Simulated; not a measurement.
Input and output of a self-consistent single point for CaCo2Si2 (I4/mmm, 5 atoms in the cell) (unnamed code).

Computed with PBEsol, PAW files made with PBE (plane waves; the unnamed code).

```
Ca(CoSi)2
1.0
   -1.93445     1.93445     4.93677
    1.93445    -1.93445     4.93677
    1.93445     1.93445    -4.93677
Ca Co Si
1 2 2
Direct
  0.00000   0.00000   0.00000
  0.25000   0.75000   0.50000
  0.75000   0.25000   0.50000
  0.63375   0.63375   0.00000
  0.36625   0.36625   0.00000
```

Reference input (self-consistent single point, DFT, LDA (PW92), plane waves, PAW files made with PBE): basis.ecutwfc = 420 eV; kpoints.mp_grid.grid = 8 8 8; hamiltonian.xc = lda; hamiltonian.pseudopotentials = {kind: paw} (the program's default PAW files); scf.occupations.method = fermi_dirac; scf.occupations.width = 0.1 eV. This run's input differs from it in these lines:

Unnamed-code input:
```diff
@@ -17,3 +17,3 @@
 hamiltonian:
-  xc: lda
+  xc: pbesol
   pseudopotentials: { paw: { folder: ./paw }, kind: paw }
```

The program printed (abridged):

```
SCF iter   1: F=—  HF=-13226.698822 eV  |F-HF|=—  |Δ(HF+E_count)|=         —  Δρ=7.05e-2  dr2=2.87e0  ethr=3.10e-3  ⟨swp⟩=7.5  Hψ=8912  notcnv=0
all-band conjugate gradients solve this SCF's bands
preconditioner: auto → Kerker (q_TF=auto, 2.573 Å⁻¹)
SCF iter   2: F=—  HF=-13226.224429 eV  |F-HF|=—  |Δ(HF+E_count)|=   4.74e-1  Δρ=2.29e-2  dr2=3.86e-1  ethr=3.10e-3  ⟨swp⟩=3.5  Hψ=3610  notcnv=0  defer=1
   [... lines left out ...]
SCF iter   7: F=—  HF=-13226.131319 eV  |F-HF|=—  |Δ(HF+E_count)|=   2.40e-5  Δρ=1.50e-4  dr2=2.27e-5  ethr=3.47e-7  ⟨swp⟩=2.0  Hψ=2194  notcnv=0
SCF iter   8: F=—  HF=-13226.131341 eV  |F-HF|=—  |Δ(HF+E_count)|=   2.22e-5  Δρ=4.36e-5  dr2=1.04e-6  ethr=4.37e-8  ⟨swp⟩=1.6  Hψ=2110  notcnv=0
SCF iter   9: F=—  HF=-13226.131341 eV  |F-HF|=—  |Δ(HF+E_count)|=   4.11e-7  Δρ=1.33e-5  dr2=1.22e-7  ethr=2.01e-9  ⟨swp⟩=2.0  Hψ=2674  notcnv=0
SCF iter  10: F=-13226.131341 eV  HF=-13226.131341 eV  |F-HF|=4.24e-9  |Δ(HF+E_count)|=   1.27e-8  Δρ=3.13e-6  dr2=9.67e-9  ethr=1.92e-10  ⟨swp⟩=5.5  Hψ=7310  notcnv=0
SCF 1 converged in 10 iterations: F = -13226.131341 eV  dr2 = 9.67e-9
Free energy (F): -13226.131341 eV
Internal energy: -13226.056169 eV  (E = F + TS)
E sigma→0 (E₀):  -13226.093755 eV
Entropy (-TS):   -0.075172 eV (-15.034 meV/atom)
Fermi energy:    12.085463 eV
--- Forces (eV/Å), atoms counted from 1 ---
  atom   1  Ca     0.00000000    -0.00000000     0.00000000
  atom   2  Co     0.00000000    -0.00000000     0.00000000
  atom   3  Co     0.00000000    -0.00000000     0.00000000
  atom   4  Si     0.00000000     0.00000000    -0.13321127
  atom   5  Si     0.00000000     0.00000000     0.13321127
--- Stress (GPa, compression-positive) ---
       -1.860385      -0.000000       0.000000
       -0.000000      -1.860385       0.000000
        0.000000       0.000000      -1.688388
  P = ⅓ Tr σ = -1.8031 GPa (-18.031 kbar)
  The stress holds the Pulay correction. Without it, at fixed plane waves, as pw.x and ABINIT print it: P = -1.8397 GPa
```

The run converged in 10 iterations. Against the reference run the pressure goes from -5.89 to -1.80 GPa and the force on the Si atoms, the largest in both runs, reverses its direction: on atom 4 it goes from +0.112 to -0.133 eV/Å along z.

The starting cell comes from a database of computed structures (which also holds hypothetical and non-ambient phases and stackings), without a prior relaxation at this level. Its lattice was rescaled by a random factor within 2.5 % of one. Spin polarisation is off. The unnamed code's pressure includes its estimate of the finite-basis (Pulay) stress.
